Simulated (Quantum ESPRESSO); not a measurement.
Output of a Quantum ESPRESSO run (abridged):

```
     Message from routine setup:
     using ibrav=0 with symmetry is DISCOURAGED, use correct ibrav instead
     G-vector sticks info
     --------------------
     sticks:   dense  smooth     PW     G-vecs:    dense   smooth      PW
     Sum        5299    2643    739               279797    98821   14639

     bravais-lattice index     =            0
     lattice parameter (alat)  =      17.3603  a.u.
     unit-cell volume          =    2894.4883 (a.u.)^3
     number of atoms/cell      =           14
     number of atomic types    =            2
     number of electrons       =       170.00
     number of Kohn-Sham states=          102
     kinetic-energy cutoff     =      40.0000  Ry
     charge density cutoff     =     320.0000  Ry
     scf convergence threshold =      1.0E-10
     mixing beta               =       0.5000
     number of iterations used =            8  plain     mixing
     Exchange-correlation= SLA  PW   PSX  PSC
                           (   1   4  10   8   0   0   0)

     crystal axes: (cart. coord. in units of alat)
               a(1) = (   0.928101  -0.372328   0.000000 )
               a(2) = (   0.928101   0.372328   0.000000 )
               a(3) = (  -0.073847   0.000000   0.800477 )

     reciprocal axes: (cart. coord. in units 2 pi/alat)
               b(1) = (  0.538734 -1.342903  0.049700 )
               b(2) = (  0.538734  1.342903  0.049700 )
               b(3) = ( -0.000000  0.000000  1.249255 )

     ./la_pbesol_v1.uspp.F.UPF
     Pseudo is Ultrasoft + core correction, Zval = 11.0
     Using radial grid of  995 points,  8 beta functions with:
     Q(r) pseudized with  8 coefficients,  rinner =    1.700   1.700   1.700
                                                       1.700   1.700   1.700
                                                       1.700

     ./ir_pbesol_v1.2.uspp.F.UPF
     Pseudo is Ultrasoft + core correction, Zval = 15.0
   [... lines left out ...]
        14        Ir     tau(  14) = (  0.8220000  0.4030600  0.0814500  )

     number of k points=    10  Marzari-Vanderbilt smearing, width (Ry)=  0.0073
                       cart. coord. in units 2pi/alat
        k(    1) = (   0.0000000   0.0000000   0.0000000), wk =   0.0740741
        k(    2) = (   0.0000000   0.0000000   0.4164185), wk =   0.1481481
        k(    3) = (   0.1795781   0.4476344   0.0165667), wk =   0.2962963
        k(    4) = (   0.1795781   0.4476344   0.4329852), wk =   0.2962963
        k(    5) = (   0.1795781   0.4476344  -0.3998518), wk =   0.2962963
        k(    6) = (   0.3591562   0.0000000   0.0331333), wk =   0.1481481
        k(    7) = (   0.3591562   0.0000000   0.4495518), wk =   0.1481481
        k(    8) = (   0.3591562   0.0000000  -0.3832852), wk =   0.1481481
        k(    9) = (  -0.0000000  -0.8952688  -0.0000000), wk =   0.1481481
        k(   10) = (  -0.0000000  -0.8952688   0.4164185), wk =   0.2962963

     Dense  grid:   279797 G-vectors     FFT dimensions: ( 100, 100,  80)

     Smooth grid:    98821 G-vectors     FFT dimensions: (  72,  72,  60)

     Initial potential from superposition of free atoms

     starting charge     167.7060, renormalised to     170.0000

     negative rho (up, down):  2.207E+00 0.000E+00
     Self-consistent Calculation

     iteration #  1     ecut=    40.00 Ry     beta= 0.50
     Davidson diagonalization with overlap

---- Real-time Memory Report at c_bands before calling an iterative solver
          2572 MiB given to the printing process from OS
           436 MiB allocation reported by mallinfo(arena+hblkhd)
------------------
     ethr =  1.00E-02,  avg # of iterations =  2.0

     negative rho (up, down):  1.822E+00 0.000E+00

     total energy              =   -1745.66394384 Ry
     estimated scf accuracy    <       6.64515114 Ry

     iteration #  2     ecut=    40.00 Ry     beta= 0.50
     Davidson diagonalization with overlap

---- Real-time Memory Report at c_bands before calling an iterative solver
          2880 MiB given to the printing process from OS
           473 MiB allocation reported by mallinfo(arena+hblkhd)
------------------
     ethr =  3.91E-03,  avg # of iterations =  4.0

     negative rho (up, down):  1.902E+00 0.000E+00

     total energy              =   -1747.66957472 Ry
   [... lines left out ...]
     estimated scf accuracy    <       1.30893745 Ry

   [... 13 blocks of this kind left out ...]

     iteration # 17     ecut=    40.00 Ry     beta= 0.50
     Davidson diagonalization with overlap

---- Real-time Memory Report at c_bands before calling an iterative solver
          2911 MiB given to the printing process from OS
           497 MiB allocation reported by mallinfo(arena+hblkhd)
------------------
     ethr =  5.70E-13,  avg # of iterations =  5.1

     negative rho (up, down):  1.803E+00 0.000E+00

     total energy              =   -1749.02477298 Ry
     estimated scf accuracy    <          9.2E-10 Ry

     iteration # 18     ecut=    40.00 Ry     beta= 0.50
     Davidson diagonalization with overlap

---- Real-time Memory Report at c_bands before calling an iterative solver
          2912 MiB given to the printing process from OS
           497 MiB allocation reported by mallinfo(arena+hblkhd)
------------------
     ethr =  5.41E-13,  avg # of iterations =  2.4

     negative rho (up, down):  1.803E+00 0.000E+00
     End of self-consistent calculation

          k = 0.0000 0.0000 0.0000 ( 12355 PWs)   bands (ev):

   -35.8026 -35.8024 -35.8022 -35.8021 -35.6892 -35.6891 -35.6890 -35.6889
   -35.6574 -35.6571 -35.6569 -35.6569 -20.0138 -19.9071 -19.8824 -19.8773
   -19.8749 -19.8698 -19.8653 -19.8497 -19.7802 -19.7433  -4.2365  -4.1055
    -4.0924  -4.0790  -4.0652  -4.0161  -3.9846  -3.9562  -3.9313  -3.8749
    -3.8572  -3.6842  -3.6768  -3.6506  -3.5785  -3.5404  -3.5357  -3.4733
    -3.4675  -3.4517  -3.4101  -3.3751  -3.3072  -3.2900  -3.2503  -3.2396
    -3.2206  -3.1602  -3.1574  -3.1079   8.0083   9.4052   9.4629   9.7120
     9.7205   9.7499   9.8992   9.9342   9.9527   9.9639   9.9793  10.0304
    10.0528  10.1042  10.1146  10.2351  10.2799  10.2956  10.3476  10.3723
    10.4814  10.4819  10.5333  10.7105  11.3532  11.5983  11.9148  12.0455
    12.1332  12.1933  12.4190  12.4274  12.4889  12.8412  12.9544  12.9763
    13.1274  13.3533  13.4649  13.5142  13.5454  13.6378  13.8066  13.8974
    13.9023  13.9711  14.0394  14.2433  14.3351  14.5711

     occupation numbers
     1.0000   1.0000   1.0000   1.0000   1.0000   1.0000   1.0000   1.0000
     1.0000   1.0000   1.0000   1.0000   1.0000   1.0000   1.0000   1.0000
     1.0000   1.0000   1.0000   1.0000   1.0000   1.0000   1.0000   1.0000
     1.0000   1.0000   1.0000   1.0000   1.0000   1.0000   1.0000   1.0000
     1.0000   1.0000   1.0000   1.0000   1.0000   1.0000   1.0000   1.0000
     1.0000   1.0000   1.0000   1.0000   1.0000   1.0000   1.0000   1.0000
     1.0000   1.0000   1.0000   1.0000   1.0000   1.0000   1.0000   1.0000
     1.0000   1.0000   1.0000   1.0000   1.0000   1.0000   1.0000   1.0000
     1.0000   1.0000   1.0000   1.0000   1.0000   1.0000   1.0000   1.0000
     1.0000   1.0000   1.0000   1.0000   1.0000   1.0000   1.0000   1.0000
     1.0000   1.0000   1.0001   1.0001   1.0024   0.0955   0.0011   0.0004
     0.0000   0.0000   0.0000   0.0000   0.0000   0.0000   0.0000   0.0000
     0.0000   0.0000   0.0000   0.0000   0.0000   0.0000

          k = 0.0000 0.0000 0.4164 ( 12385 PWs)   bands (ev):

   [... lines left out ...]
     the Fermi energy is    12.7780 ev
!    total energy              =   -1749.02477298 Ry
   [... lines left out ...]
     atom    3 type  1   force =     0.00050661    0.00250825    0.00029657
     atom    4 type  1   force =    -0.00050661   -0.00250825   -0.00029657
     atom    5 type  1   force =    -0.00010363   -0.00067255   -0.00160647
     atom    6 type  1   force =     0.00010363    0.00067255    0.00160647
     atom    7 type  1   force =     0.00010363   -0.00067255    0.00160647
     atom    8 type  1   force =    -0.00010363    0.00067255   -0.00160647
     atom    9 type  1   force =    -0.00000000    0.00219388    0.00000000
     atom   10 type  1   force =     0.00000000   -0.00219388    0.00000000
     atom   11 type  2   force =    -0.00198458   -0.00183949   -0.00080764
     atom   12 type  2   force =     0.00198458    0.00183949    0.00080764
     atom   13 type  2   force =     0.00198458   -0.00183949    0.00080764
     atom   14 type  2   force =    -0.00198458    0.00183949   -0.00080764

     Total force =     0.008958     Total SCF correction =     0.000015

     negative rho (up, down):  1.803E+00 0.000E+00
          total   stress  (Ry/bohr**3)                   (kbar)     P=      -27.16
  -0.00018359   0.00000000  -0.00001424          -27.01        0.00       -2.09
  -0.00000000  -0.00019486  -0.00000000           -0.00      -28.66       -0.00
  -0.00001424   0.00000000  -0.00017551           -2.09        0.00      -25.82

   JOB DONE.
```

Task: What input produced this log?

Result: Other spellings and defaults could give the same log, and not every line can be read from it. The input that was run (DFT, PBEsol, plane waves, GBRV 1.5 ultrasoft (PBESOL) pseudopotentials):

```fortran
&CONTROL
 calculation = 'scf',
 prefix = 'run',
 outdir = './tmp',
 pseudo_dir = './',
 verbosity = 'high',
 tprnfor = .true.,
 tstress = .true.,
/
&SYSTEM
 ibrav = 0,
 nat = 14,
 ntyp = 2,
 ecutwfc = 40,
 ecutrho = 320,
 occupations = 'smearing',
 smearing = 'marzari-vanderbilt',
 degauss = 0.0073499,
/
&ELECTRONS
 conv_thr = 1e-10,
 mixing_beta = 0.5,
/
ATOMIC_SPECIES
La   138.9055  la_pbesol_v1.uspp.F.UPF
Ir   192.2170  ir_pbesol_v1.2.uspp.F.UPF
ATOMIC_POSITIONS {angstrom}
La    9.4711441948    2.6958658128    6.6938743455
La    6.9027908052   -2.6958658128    0.6598496545
La    6.5635883051    2.6958658128    4.3367116545
La    9.8103466949   -2.6958658128    3.0170123455
La   11.6369335615   -0.4470534685    6.0934427809
La    4.7370014385    0.4470534685    1.2602812191
La    4.3977989385   -0.4470534685    4.9371432191
La   11.9761360615    0.4470534685    2.4165807809
La    8.0173662500   -0.4977446116    5.5152930000
La    8.3565687500    0.4977446116    1.8384310000
Ir   10.0506112330    1.4329654177    4.2758228198
Ir    6.3233237670   -1.4329654177    3.0779011802
Ir    5.9841212670    1.4329654177    6.7547631802
Ir   10.3898137329   -1.4329654177    0.5989608198
K_POINTS {automatic}
3 3 3  0 0 0
CELL_PARAMETERS {angstrom}
   8.5261700000    -3.4204550000     0.0000000000
   8.5261700000     3.4204550000     0.0000000000
  -0.6784050000     0.0000000000     7.3537240000
```

The starting cell comes from a database of computed structures (which also holds hypothetical and non-ambient phases and stackings), without a prior relaxation at this level. Spin polarisation is off.
